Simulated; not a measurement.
Zinc-blende AlN (a metastable form; the stable one is wurtzite) under tension (space group I-4m2), r2SCAN with spin-orbit coupling, rigid bands. Condition of this run: uniaxial stress along [001] of -13.5 GPa (compression positive) (the target of the relaxation). Band gap 3.65 eV, N_c = 1.22e19 cm⁻³ and N_v = 2.85e20 cm⁻³ at 300 K, conductivity masses along z (a = (0.00, 2.15, 2.33) Å; b = (2.15, 0.00, 2.33) Å; c = (2.15, 2.15, 0.00) Å) of 0.373 mₑ (electrons) and 2.18 mₑ (holes). Take k_BT = 0.02585 eV.

Problem. A film of it is 5 nm thick, with its normal along the direction named. Estimate the confinement energies in an infinite well.

Solution. ħ²π²/(2m t²) = 0.376 eV·nm²/(m/mₑ × t²) gives 40.3 meV for electrons and 6.90 meV for holes, so the gap would widen to about 3.70 eV. Finite barriers and nonparabolic bands lower this, and with several valleys or bands the heaviest mass along the normal sets the lowest level, not this average.

Problem. What thermal injection velocity √(2k_BT/πm) limits a ballistic channel along the direction named?

Solution. 8.81e6 cm/s for electrons and 3.64e6 cm/s for holes, a ratio of √(m_h/m_e) = 2.42, for dilute carriers.

Problem. Find the intrinsic carrier density and the intrinsic Fermi level.

Solution. n_i = √(N_c N_v) exp(−E_g/2k_BT) = 5.90e19 × exp(−70.59) = 1.3e-11 cm⁻³. The level lies (k_BT/2) ln(N_v/N_c) = 41 meV from mid-gap (positive towards the conduction band). Each 0.1 eV added to the gap lowers n_i by a factor of 6.9.

Rigid bands with the computed gap; masses take one relaxation time for all states. Geometry: cell and atoms relaxed with PBEsol.
